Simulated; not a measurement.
KTaO3 under load (space group Cmmm), the program with PBEsol with spin-orbit coupling, rigid bands. Condition of this run: uniaxial stress along [110] of 1 GPa (compression positive) (the target of the relaxation). Band gap 2.00 eV, N_c = 1.42e19 cm⁻³ and N_v = 3.93e20 cm⁻³ at 300 K, conductivity masses along y (a = (3.98, -0.01, 0.00) Å; b = (-0.01, 3.98, 0.00) Å; c = (0.00, 0.00, 3.99) Å) of 0.461 mₑ (electrons) and 2.08 mₑ (holes). Take k_BT = 0.02585 eV.

Task: A film of it is 3 nm thick, with its normal along the direction named. Estimate the confinement energies in an infinite well.

Result: ħ²π²/(2m t²) = 0.376 eV·nm²/(m/mₑ × t²) gives 90.6 meV for electrons and 20.1 meV for holes, so the gap would widen to about 2.11 eV. Finite barriers and nonparabolic bands lower this, and with several valleys or bands the heaviest mass along the normal sets the lowest level, not this average.

Task: Find the intrinsic carrier density and the intrinsic Fermi level.

Result: n_i = √(N_c N_v) exp(−E_g/2k_BT) = 7.47e19 × exp(−38.68) = 1.2e3 cm⁻³. The level lies (k_BT/2) ln(N_v/N_c) = 43 meV from mid-gap (positive towards the conduction band). Each 0.1 eV added to the gap lowers n_i by a factor of 6.9.

Task: What built-in voltage has an abrupt junction with N_A = 1e17 and N_D = 1e17 cm⁻³, all dopants ionised?

Result: V_bi = E_g/e − (k_BT/e) ln(N_c N_v/(N_A N_D)) = 2.00 − 0.02585 × 13.23 = 1.66 V, for the computed gap.

Rigid bands with the computed gap; masses take one relaxation time for all states.
